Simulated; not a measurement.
# A computed series for SnS: thickness series

The parent structure is SnS in the zinc blende structure (space group F-43m, No. 216; a = 6.416 Å; a cell from a computed database, its experimental status unchecked). Axes: x, y, z lie along the cube axes.

Free-standing slabs (2 atom(s) a layer) normal to [110] with 15 Å of vacuum; in-plane cell held at bulk, atoms relaxed within the starting symmetry. In slabs with an odd number of layers, a mirror plane keeps the middle layer flat (the single layer can't buckle), while even slabs have no such constraint, so odd and even slabs aren't directly comparable. The atoms move well off their zinc blende sites, so the gaps reflect this rearrangement as well as the thickness.

Computed with an electronic-structure code, PBEsol, PAW, cutoff 420 eV, without spin-orbit coupling.

Notes on the quantities. layer's space group: with vacuum.

```json
[
 {"variant": "base", "gap character": "–", "band gap": "zero", "thickness between the outermost nuclei": "–", "shortest interatomic distance": "5.250 bohr", "layer's space group": "–"},
 {"variant": "1 layer", "gap character": "indirect, Z–U (38 % along) → X", "band gap": "1.10 eV", "thickness between the outermost nuclei": "–", "shortest interatomic distance": "4.865 bohr", "layer's space group": "Pmm2 (No. 25)"},
 {"variant": "2 layers", "gap character": "indirect, Γ–X (50 % along) → Γ–Z (60 % along)", "band gap": "1.47 eV", "thickness between the outermost nuclei": "1.85 Å", "shortest interatomic distance": "4.868 bohr", "layer's space group": "Pmn2_1 (No. 31)"},
 {"variant": "3 layers", "gap character": "indirect, Γ–X (38 % along) → Γ", "band gap": "0.89 eV", "thickness between the outermost nuclei": "4.49 Å", "shortest interatomic distance": "4.874 bohr", "layer's space group": "Pmm2 (No. 25)"},
 {"variant": "4 layers", "gap character": "indirect, Γ–X (80 % along) → k = (0, 0.286, 0) in the run's primitive reciprocal basis", "band gap": "1.03 eV", "thickness between the outermost nuclei": "5.71 Å", "shortest interatomic distance": "4.802 bohr", "layer's space group": "Pmn2_1 (No. 31)"},
 {"variant": "5 layers", "gap character": "indirect, U → Γ–Z (67 % along)", "band gap": "0.74 eV", "thickness between the outermost nuclei": "8.72 Å", "shortest interatomic distance": "4.835 bohr", "layer's space group": "Pmm2 (No. 25)"},
 {"variant": "6 layers", "gap character": "indirect, k = (0.400, 0.143, 0) in the run's primitive reciprocal basis → k = (0, 0.286, 0) in the run's primitive reciprocal basis", "band gap": "0.99 eV", "thickness between the outermost nuclei": "9.28 Å", "shortest interatomic distance": "4.806 bohr", "layer's space group": "Pmn2_1 (No. 31)"},
 {"variant": "7 layers", "gap character": "indirect, Γ–X (60 % along) → k = (0, 0.286, 0) in the run's primitive reciprocal basis", "band gap": "0.60 eV", "thickness between the outermost nuclei": "13.01 Å", "shortest interatomic distance": "4.828 bohr", "layer's space group": "Pmm2 (No. 25)"}
]
```

No phonon test of stability was made. The final runs are not spin-polarised. The zero or small gap of SnS can change with the level of theory. Labels are those of the standard path for the cell's own space group.
